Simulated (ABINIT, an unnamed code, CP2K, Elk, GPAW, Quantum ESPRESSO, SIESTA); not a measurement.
**One structure in several programs: a sheet of PtSe2 (3 atoms in the cell)**

Self-consistent single point.

```
PtSe2
1.0
    3.61926     0.00000     0.00000
   -1.80963     3.13437     0.00000
    0.00000     0.00000    16.98204
Pt Se
1 2
Direct
  0.00000   0.00000   0.50000
  0.33333   0.66667   0.58780
  0.66667   0.33333   0.41220
```

All programs got the same cell, k-point mesh and kind of occupations (in the unnamed code's words: kpoints.mp_grid.grid = 9 9 1; scf.occupations.method = gaussian; scf.occupations.width = 0.01 Ry); potentials, basis and cutoffs are each program's usual ones.

```json
[
 {"code": "SIESTA", "model": "GGA PBE, numerical atomic orbitals DZP, PseudoDojo PBE standard norm-conserving potentials (rewritten from UPF to PSML)", "largest force (eV/Å)": "0.615", "gap on the mesh (eV)": "0.895", "k-points": "41", "cutoff": "grid 300 Ry"},
 {"code": "CP2K", "model": "PBE, GPW, DZVP-MOLOPT-SR-GTH basis, GTH-PBE potentials (GTH_POTENTIALS)", "largest force (eV/Å)": "1.064", "gap on the mesh (eV)": "0.885", "k-points": "41", "cutoff": "grid 500 Ry"},
 {"code": "unnamed code", "model": "PBE, default PAW files", "largest force (eV/Å)": "1.162", "gap on the mesh (eV)": "0.835", "k-points": "12", "cutoff": "default"},
 {"code": "GPAW", "model": "PBE, GPAW PAW datasets PBE (gpaw-data 1.0.1)", "largest force (eV/Å)": "1.138", "gap on the mesh (eV)": "–", "k-points": "12", "cutoff": "550 eV"},
 {"code": "ABINIT", "model": "PBE, PAW (JTH v2.0 PBE PAW)", "largest force (eV/Å)": "1.110", "gap on the mesh (eV)": "0.804", "k-points": "12", "cutoff": "21 Ha"},
 {"code": "Elk", "model": "PBE, all-electron FP-LAPW, Elk's shipped species files, LAPW+lo basis", "largest force (eV/Å)": "–", "gap on the mesh (eV)": "0.843", "k-points": "12", "cutoff": "rgkmax 7.5"},
 {"code": "Quantum ESPRESSO", "model": "PBE, SSSP 1.1.2 efficiency (PBE) pseudopotentials", "largest force (eV/Å)": "1.173", "gap on the mesh (eV)": "0.830", "k-points": "12", "cutoff": "40 Ry"}
]
```

A dash marks a value that a run does not give, or that is left out as unsure.

No gap is tabulated for GPAW: it is not read from that output, or partly filled or unconverged empty levels leave it unsure.

Gaps are read on the mesh.

The spread over the programs that give each value: largest force within 0.558 eV/Å; gap on the mesh within 0.091 eV.

The starting cell was generated: these elements placed on a structure prototype, without a prior relaxation; it need not be a known phase or ordering of this composition. Its lattice was rescaled in the plane by a random factor within 2.5 % of one. On the unnamed code's run: Spin-orbit coupling is off. In the base run, forces exceed 1 eV/Å.

Problem. Why do the programs differ, and what cannot be compared?

Solution. Differences of this kind can come from the potentials, where these differ, and from what each basis and cutoff leave unconverged. The valence holds different numbers of electrons (SIESTA 50, CP2K 30, the unnamed code 50, GPAW 28, ABINIT 22, Quantum ESPRESSO 28). The zero of total energies and Fermi levels follows the potentials and each program's conventions, so they are not compared here. SIESTA and CP2K use small atom-centred bases, whose incompleteness enters pressures, forces and empty levels differently from a plane-wave cutoff. Elk treats all electrons, but the usual bases taken here (sphere radii, linearisation, local orbitals, empty states) were not tested for convergence, so the values are no reference for the others. The unnamed code's smearing width was typed in Ry to four decimals, so it matches the others to well within one per cent. The programs reduce the same mesh by symmetry to different extents, which changes the work and not the result. In the force vectors, SIESTA (by 0.534) and CP2K (by 0.085) lie more than 0.08 eV/Å from the median of the plane-wave programs.

Left out of this page: FLEUR (with a known weakness of the program).

Keys are those of the unnamed code.
